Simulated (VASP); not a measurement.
## TaC: energy against strain

TaC (rock salt, Fm-3m, 10.804 Å³/atom and stress up to 0.06 GPa in the relaxed cell, cube axes along x, y and z) under an equal strain ε along x and y, with z held. LDA in VASP (plane waves, PAW), 600 eV, 18×18×18 Γ-centred mesh, Methfessel-Paxton smearing 0.10 eV; ions are relaxed, or left where forces stay under 0.02 eV/Å, within the symmetry of each cell.

Here s stands for strain and y for E less E0.

| strain (%) | E less E0 (meV/atom) |
|---|---|
| -1.50 | 14.91 |
| -1.00 | 6.55 |
| -0.50 | 1.64 |
| 0.00 | 0.00 |
| 0.50 | 1.41 |
| 1.00 | 5.71 |
| 1.50 | 12.75 |
| 3.00 | ? |

**Question.** Fit y against s with a parabola, and predict the withheld value at s = 3.00.

**Answer.** Least squares gives y = -0.011 - 0.5993·s + 6.1500·s². Residuals (row less fit): 0.185, -0.188, -0.186, 0.011, 0.183, 0.170, -0.178; standard error 0.223 (degrees of freedom: 4). Twice the quadratic coefficient over the volume, 2 × 6.1500 meV × 10⁴ × 0.1602 / 10.804 Å³, is the elastic constants 2(C11 + C12) = about 1800 GPa. At the withheld row, y = -0.011 - 0.5993 × 3.0 + 6.1500 × 3.0² = 53.541 meV/atom. The calculation gives 49.30 meV/atom, 4.241 meV/atom below the prediction (8.6 % of the range of y in the table). The row lies outside the fitted rows, so this is an extrapolation. From the scatter of the fitted rows alone, a prediction at this place has a standard error of 0.851 meV/atom, so the miss is 5.0 times that.

A polynomial of degree 3 through the 12 other runs of the series gives 48.80 there, so most of the miss is curvature that the fit leaves out. In a metal these values are sensitive to mesh and smearing; energies are taken to zero smearing, stresses follow the free energy. For TaC: the electron count is odd and the run is not spin-polarised, which forces a metal. Rows are the converged runs of the series near zero and its far end, less any whose ions stayed unrelaxed beside relaxed ones; series whose fitted rows scatter by over a few per cent of the range, as at a crossing or softening among them, aren't shown in this form. Most that stay on the fit to the last digits aren't either.
